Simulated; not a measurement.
# S interstitial (epsilon TaN host)

These are PBE, PAW (plane waves to 420 eV) values and carry that method's errors. Cell and caveats: 72-site cell; 4×4×4 Γ-centred k-points; start: void with 2N nearest; no spin–orbit coupling; energies good to tenths of an eV; the relaxation kept the symmetry of the starting site; relaxed from one start, so a lower configuration may exist; flagged in the runs: a host that isn't quite at rest in this cell.

Neighbours after relaxation, in Å: of the S atom: N 2.15, N 2.15, Ta 2.15, Ta 2.15, Ta 2.39, Ta 2.39.

Formation energies E_f are those of the neutral cell. Chemical conditions: N-richest allowed (Δμ(S) = -0.78 eV, bounded by Ta3N5 (Cmcm), TaS2 (R3m); only phases computed here count, gases as isolated molecules at 0 K); Ta-richest allowed (Δμ(S) = -1.40 eV, bounded by Ta2N (P-31m), TaS2 (R3m); only phases computed here count, gases as isolated molecules at 0 K). Reference phases: S: S8 molecule in a box.

The name describes the start; the neighbours show where the atoms ended.

| charge | moment (μB) | point group | largest move off a lattice site (Å) | E_f, N-richest allowed (eV) | E_f, Ta-richest allowed (eV) |
|---|---|---|---|---|---|
| 0 | not spin-polarised | C2v | 0.47 | 9.61 | 10.23 |

Point groups are those of the whole cell at tolerances of 0.03 and 0.1 Å ("near" where only the looser one holds); none is given for unsettled states.

Flagged in the runs: a host that isn't quite at rest in this cell.
